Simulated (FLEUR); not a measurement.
FLEUR run on TaN (Fm-3m, 2 atoms in the cell): self-consistent single point.

Method of the run: FLEUR with LDA (Perdew-Zunger), all-electron FLAPW (FLEUR), scalar-relativistic valence.

```xyz
2
Lattice="0.0000 2.2113 2.2113 2.2113 0.0000 2.2113 2.2113 2.2113 0.0000" Properties=species:S:1:pos:R:3 pbc="T T T"
Ta     2.2113     2.2113     2.2113
N      0.0000     0.0000     0.0000
```

Reference input (self-consistent single point, DFT, PBE, all-electron FLAPW (FLEUR), scalar-relativistic valence): Kmax = 4.3 1/bohr; GmaxXC = 12.9 1/bohr; xcFunctional = pbe; jspins = 1; l_soc = F; mode = gauss; fermiSmearingEnergy = 0.00734986 Htr; mesh (inpgen div1-3) = 9 9 9; inpgen gamma flag = false; Gmax = 12.9 1/bohr; numbands = 0; maxIterBroyd = 99. This run's input differs from it in these lines:

```diff
@@ -14,2 +14,3 @@
 &comp jspins=1 /
+&exco xctyp='pz' /
 &kpt div1=9 div2=9 div3=9 /
@@ -26,3 +27,3 @@
       <coreElectrons ctail="T" frcor="F" kcrel="0" coretail_lmax="0"/>
-      <xcFunctional name="pbe" relativisticCorrections="F"/>
+      <xcFunctional name="pz" relativisticCorrections="F"/>
       <magnetism jspins="1"/>
```

Log, with long lists cut:

```
 Iteration:     1   Distance:      26.33105166 me/bohr^3
 Iteration:     2   Distance:      22.33827751 me/bohr^3
 Iteration:     3   Distance:       9.48379498 me/bohr^3
 Iteration:     4   Distance:       7.44917749 me/bohr^3
 Iteration:     5   Distance:       3.40030338 me/bohr^3
   [... 7 lines left out ...]
 Iteration:    13   Distance:       0.00016237 me/bohr^3
 Iteration:    14   Distance:       0.00003811 me/bohr^3
 Iteration:    15   Distance:       0.00001325 me/bohr^3
 Iteration:    16   Distance:       0.00000094 me/bohr^3
 Run finished successfully
 Stop message:
   Structural relaxation: Done

[file out, last iteration]
             iter=     17
[...]
          total density-effective poten   -2.7147406997E+04
          total charge density-energy d   -3.1490174936E+02
 Updated energy parameters for spin:           1
[...]
 fermi energy and band-weighting factors:
    1.393649

[...]
FERMIE:
          first approx. to ef    (T=0)  :   0.627115 htr   (energy of the highest occ. eigenvalue)
          number of occ. states  (T=0)  :        566
          first approx. to seigv (T=0)  :  -6.637790 htr
          sum of weights of occ. states :  16.024691
          sum of semicore charge        :   0.000000 e
          fermi energy=   0.62565 har   work function= -17.02482 ev
          number of valence electrons=  32.00000
   [... lines left out ...]
          total moment                 =     0.00000
 Direct bandgap for spin            1 :    3.8109574105159583E-002  Htr
 ---->    free energy=                    -15671.3763810503 htr
   [... lines left out ...]
      extrapolation for T->0
 ---->    total electron energy=          -15671.3763810503 htr
 ***** TOTAL FORCES ON ATOMS *****
 TOTAL FORCE FOR ATOM TYPE=  1  X=  4.179   Y=  4.179   Z=  4.179
                       FX_TOT= 0.000000 FY_TOT= 0.000000 FZ_TOT= 0.000000
 TOTAL FORCE FOR ATOM TYPE=  2  X=  0.000   Y=  0.000   Z=  0.000
                       FX_TOT= 0.000000 FY_TOT= 0.000000 FZ_TOT= 0.000000
 Structural relaxation: Done
```

The run converged in 16 iterations. FLEUR gives forces in its relaxation mode, with a further iteration, so its stop message speaks of a relaxation. 

The starting cell comes from a database of computed structures (which also holds hypothetical and non-ambient phases and stackings), without a prior relaxation at this level. Spin-orbit coupling is off. Spin polarisation is off. Values depend on the basis (sphere radii, cutoffs, local orbitals), which need not be converged. The log's line on a gap gives a spacing of levels on this mesh, which the program prints for metals too. With mode = gauss the program takes the entropy term TS as zero, so the log's "free energy" and its "extrapolation for T->0" are both just the internal energy at this smearing.
